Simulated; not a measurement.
Start of a relaxation of (CdSe)13/(AgCl)1 rock salt (001) superlattice on AgCl (CdSe held in this type, which need not be the stable form):

```yaml
crystal:
  lattice:
    - [3.96817, 0.00000, 0.00000]
    - [0.00000, 3.96817, 0.00000]
    - [0.00000, 0.00000, 40.83016]
  atoms:
    - { symbol: Cd, position: [0.00000, 0.00000, 0.00000] }
    - { symbol: Se, position: [0.50000, 0.50000, 0.00000] }
    - { symbol: Cd, position: [0.50000, 0.50000, 0.07164] }
    - { symbol: Se, position: [0.00000, 0.00000, 0.07164] }
    - { symbol: Cd, position: [0.00000, 0.00000, 0.14327] }
    - { symbol: Se, position: [0.50000, 0.50000, 0.14327] }
    - { symbol: Cd, position: [0.50000, 0.50000, 0.21491] }
    - { symbol: Se, position: [0.00000, 0.00000, 0.21491] }
    - { symbol: Cd, position: [0.00000, 0.00000, 0.28655] }
    - { symbol: Se, position: [0.50000, 0.50000, 0.28655] }
    - { symbol: Cd, position: [0.50000, 0.50000, 0.35818] }
    - { symbol: Se, position: [0.00000, 0.00000, 0.35818] }
    - { symbol: Cd, position: [0.00000, 0.00000, 0.42982] }
    - { symbol: Se, position: [0.50000, 0.50000, 0.42982] }
    - { symbol: Cd, position: [0.50000, 0.50000, 0.50146] }
    - { symbol: Se, position: [0.00000, 0.00000, 0.50146] }
    - { symbol: Cd, position: [0.00000, 0.00000, 0.57309] }
    - { symbol: Se, position: [0.50000, 0.50000, 0.57309] }
    - { symbol: Cd, position: [0.50000, 0.50000, 0.64473] }
    - { symbol: Se, position: [0.00000, 0.00000, 0.64473] }
    - { symbol: Cd, position: [0.00000, 0.00000, 0.71637] }
    - { symbol: Se, position: [0.50000, 0.50000, 0.71637] }
    - { symbol: Cd, position: [0.50000, 0.50000, 0.78800] }
    - { symbol: Se, position: [0.00000, 0.00000, 0.78800] }
    - { symbol: Cd, position: [0.00000, 0.00000, 0.85964] }
    - { symbol: Se, position: [0.50000, 0.50000, 0.85964] }
    - { symbol: Ag, position: [0.50000, 0.50000, 0.92982] }
    - { symbol: Cl, position: [0.00000, 0.00000, 0.92982] }
```

All values below come from PBE (plane waves to 420 eV, PAW). Scalar-relativistic, without spin–orbit coupling. Its k-point mesh 8×8×1, Fermi–Dirac width 0.01 eV.

Held fixed: cell quantities a, b, angles; free forces relaxed under 0.02 eV/Å.

Problem. What does it relax into, and how much energy is released?

Solution. The energy falls by 0.034 eV, and the end has space group P4/mmm, which the start had and the run cannot lower.

```yaml
crystal:
  lattice:
    - [3.96817, 0.00000, 0.00000]
    - [0.00000, 3.96817, 0.00000]
    - [0.00000, 0.00000, 40.69063]
  atoms:
    - { symbol: Cd, position: [0.00000, 0.00000, 0.00147] }
    - { symbol: Se, position: [0.50000, 0.50000, 0.99800] }
    - { symbol: Cd, position: [0.50000, 0.50000, 0.07030] }
    - { symbol: Se, position: [0.00000, 0.00000, 0.07112] }
    - { symbol: Cd, position: [0.00000, 0.00000, 0.14358] }
    - { symbol: Se, position: [0.50000, 0.50000, 0.14226] }
    - { symbol: Cd, position: [0.50000, 0.50000, 0.21441] }
    - { symbol: Se, position: [0.00000, 0.00000, 0.21463] }
    - { symbol: Cd, position: [0.00000, 0.00000, 0.28643] }
    - { symbol: Se, position: [0.50000, 0.50000, 0.28618] }
    - { symbol: Cd, position: [0.50000, 0.50000, 0.35805] }
    - { symbol: Se, position: [0.00000, 0.00000, 0.35812] }
    - { symbol: Cd, position: [0.00000, 0.00000, 0.42982] }
    - { symbol: Se, position: [0.50000, 0.50000, 0.42982] }
    - { symbol: Cd, position: [0.50000, 0.50000, 0.50159] }
    - { symbol: Se, position: [0.00000, 0.00000, 0.50152] }
    - { symbol: Cd, position: [0.00000, 0.00000, 0.57321] }
    - { symbol: Se, position: [0.50000, 0.50000, 0.57347] }
    - { symbol: Cd, position: [0.50000, 0.50000, 0.64523] }
    - { symbol: Se, position: [0.00000, 0.00000, 0.64501] }
    - { symbol: Cd, position: [0.00000, 0.00000, 0.71606] }
    - { symbol: Se, position: [0.50000, 0.50000, 0.71738] }
    - { symbol: Cd, position: [0.50000, 0.50000, 0.78934] }
    - { symbol: Se, position: [0.00000, 0.00000, 0.78853] }
    - { symbol: Cd, position: [0.00000, 0.00000, 0.85817] }
    - { symbol: Se, position: [0.50000, 0.50000, 0.86164] }
    - { symbol: Ag, position: [0.50000, 0.50000, 0.92982] }
    - { symbol: Cl, position: [0.00000, 0.00000, 0.92982] }
```
